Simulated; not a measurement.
Base system: WS₂ in the 2H-MoS2 type structure (space group P6_3/mmc, No. 194; a = 3.170 Å, c = 12.492 Å; layered, stacked along the Cartesian z axis).

Computed with r2SCAN+rVV10 (plane waves to 500 eV, PAW, no spin-orbit coupling).

One change was made to it. Results:

```tsv
quantity	base	after
band gap	1.13 eV	zero
shortest interatomic distance	2.407 Å	2.658 Å
```

Q: Name the change that was made.
A. S → Si
B. W → Mo
C. S → Ru

A: C, S → Ru. For comparison, the shortest interatomic distance in the other runs: S → Si gives 2.542 Å; W → Mo gives 2.403 Å.

Spin-orbit coupling, missing from the scalar runs, can matter with W. Whether these cells are dynamically stable was not tested. As relaxed here, Ru2W and WSi2 are hypothetical phases, not in the database extracts checked. The final runs are not spin-polarised. Ru2W and WSi2 both collapsed on relaxing from the layered structure to a close-packed one, in which W has 12 near neighbours instead of 6; their shortest distances are Ru–Ru and Si–Si, not bonds to W. WSi2 has a high density of states at the Fermi level and may be magnetic at this level.

The program is a quantum-chemistry and plane-wave code.
